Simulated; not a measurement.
Consider FeCo in the CsCl type structure (space group Pm-3m, No. 221; a = 2.845 Å; ferromagnetic).

The values are results of Kohn–Sham DFT with the PBE functional, run with PAW and 420 eV plane waves, without spin-orbit coupling, not measurements.

Base values:

The magnetic state comes out as ferromagnetic and the lattice parameter a is 2.845 Å.

The change: full substitution Fe → Ge; the structure is relaxed again.

Tabulated Pauling electronegativity and covalent radius: Fe 1.83, 1.32 Å; Ge 2.01, 1.20 Å.

**Question.** Estimate the effect on the magnetic state.

**Answer.** The magnetic state is still ferromagnetic.

**Question.** What does the calculation give for the lattice parameter a after the change?

**Answer.** The lattice parameter a grows by 0.084 Å (2.845 Å → 2.929 Å).

Other magnetic orders, which the real material may have, were not ruled out. No phonon test of stability was made. As relaxed here, CoGe is a hypothetical phase, not in the database extracts checked.
